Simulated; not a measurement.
For CsCl-type NiTi (cubic form, which distorts at low temperature), LDA (PAW) gives:

- equilibrium lattice constant a = 2.938 Å
- cohesive energy = 6.65 eV/atom

**Question.** What does r²SCAN+rVV10 (PAW) give for the same quantities?

**Answer.** 
- lattice constant a: 2.980 Å (grows by 1.4 %)
- cohesive energy: 5.23 eV/atom (drops by 1.42 eV/atom)

Changes are worked out from the printed values.

Unless a cell is named, each level is at its own relaxed cell (LDA 12.68, r²SCAN+rVV10 13.23 Å³/atom).

The crystal itself was run without spin with LDA, r²SCAN+rVV10; a magnetic state was not tried in these runs.

Caveats: symmetry holds this phase in the static calculation, where it need not be a minimum (LDA, r²SCAN+rVV10); the relaxation could not lower the start's symmetry, so the cell can be a saddle point above a distorted one (LDA, r²SCAN+rVV10). The program's density-functional and Hartree–Fock values are scalar-relativistic unless marked +SOC, with PAW data made under PBE.
